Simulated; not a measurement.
The reference is Al2Cu (space group I4/mcm, No. 140).

```
CELL_PARAMETERS angstrom
     -3.02979     3.02979     2.43726
      3.02979    -3.02979     2.43726
      3.02979     3.02979    -2.43726
ATOMIC_POSITIONS crystal
  Al 0.65828 0.15828 0.81655
  Al 0.84172 0.65828 0.50000
  Al 0.15828 0.34172 0.50000
  Al 0.34172 0.84172 0.18345
  Cu 0.25000 0.25000 0.00000
  Cu 0.75000 0.75000 0.00000
```

Cartesian axes are those of the cell as printed.

Level of theory: PBE, PAW, 420 eV (no spin-orbit coupling).

Before the change:

The shortest interatomic distance is 4.606 bohr.

It is then changed as follows: uniaxial stress, 1 GPa tension along x, with the cell and atoms free to relax against it.

Predict the new energy relative to the base and shortest interatomic distance.

The energy rises by 0.4 meV/atom; the shortest interatomic distance decreases by 0.007 bohr, from 4.606 bohr to 4.599 bohr.

Without a gap, meshes like the base's 12×12×12 leave anisotropic stresses uncertain by several tenths of a GPa, and small strain energies with them. Load acts through the strain it causes; cell and atoms are relaxed under it. Stability under load was not tested beyond the relaxation. The final runs are not spin-polarised.
